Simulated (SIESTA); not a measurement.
Several settings converged on Nb (Im-3m, 1 atom in the cell)

```
Nb
1.0
   -1.65825     1.65825     1.65825
    1.65825    -1.65825     1.65825
    1.65825     1.65825    -1.65825
Nb
1
Direct
  0.00000   0.00000   0.00000
```

Base method: GGA PBE, numerical atomic orbitals TZP, PseudoDojo PBE standard norm-conserving potentials (rewritten from UPF to PSML) (SIESTA).

Base settings: XC.functional = GGA; XC.authors = PBE; potentials = PseudoDojo PBE standard; PAO.BasisSize = TZP; PAO.EnergyShift = 0.005 Ry; MeshCutoff = 400 Ry; kgrid.MonkhorstPack = 5 5 5; OccupationFunction = FD; ElectronicTemperature = 1160.45 K; MaxSCFIterations = 150.

**The cutoff of the real-space mesh**

The k-mesh stays at the base's, so the ladder's end is converged at best in this setting alone.

Only quantities that move along the ladder and can be compared are tabulated.

| MeshCutoff | free energy less the last step's (meV/atom) | pressure (GPa) |
|---|---|---|
| 180 Ry (201 Ry used) | -3.31 | -1.60 |
| 280 Ry (289 Ry used) | -1.17 | -1.66 |
| 340 Ry (452 Ry used) | -0.39 | -1.84 |
| 600 Ry (651 Ry used) | -0.11 | -1.80 |
| 800 Ry (804 Ry used) | 0.00 | -1.74 |

Coarsest MeshCutoff that holds the pressure within 0.05 GPa: not settled: the last two steps still differ by 0.06 GPa, over half the tolerance, so the ladder does not show it.

Coarsest MeshCutoff that holds the free energy within 0.5 meV/atom of the last step, with all finer ones: 340 Ry (452 Ry used); the step before is off by 1.2 meV/atom.

**The setting basis size**

Level: DFT, GGA PBE, numerical atomic orbitals TZDP, PseudoDojo PBE standard norm-conserving potentials (rewritten from UPF to PSML).

Moved along: PAO.BasisSize.

The second cell is the first with its lattice scaled by 0.98.

The mesh stays at the base's, so the ladder's end is converged at best in this setting alone.

The sets are ordered by size and need not be nested.

Only quantities that move along the ladder and can be compared are tabulated.

| basis (functions) | energy of the compressed cell less the first (meV/atom) | pressure (GPa) |
|---|---|---|
| SZ (10) | 18.29 | -3.60 |
| SZP (13) | 49.85 | 1.53 |
| DZ (16) | 18.59 | -3.03 |
| DZP (19) | 28.72 | -1.19 |
| TZP (25) | 23.15 | -1.84 |
| TZDP (28) | 26.46 | -1.33 |

Coarsest basis (functions) that holds the energy of the compressed cell less the first within 2 meV/atom: not settled: the last two steps still differ by 3.3 meV/atom, over half the tolerance, so the ladder does not show it.

Coarsest basis (functions) that holds the pressure within 1 GPa: not settled: the last two steps still differ by 0.51 GPa, over half the tolerance, so the ladder does not show it.

On the base run: the starting cell has typed, rounded lattice constants, without a prior relaxation at this level. Its lattice was rescaled by up to half a per cent. Spin polarisation is off. Values carry the incompleteness of an atom-centred basis. Without a gap this mesh is coarse (it stands for a supercell whose shortest vector is 14 Å).
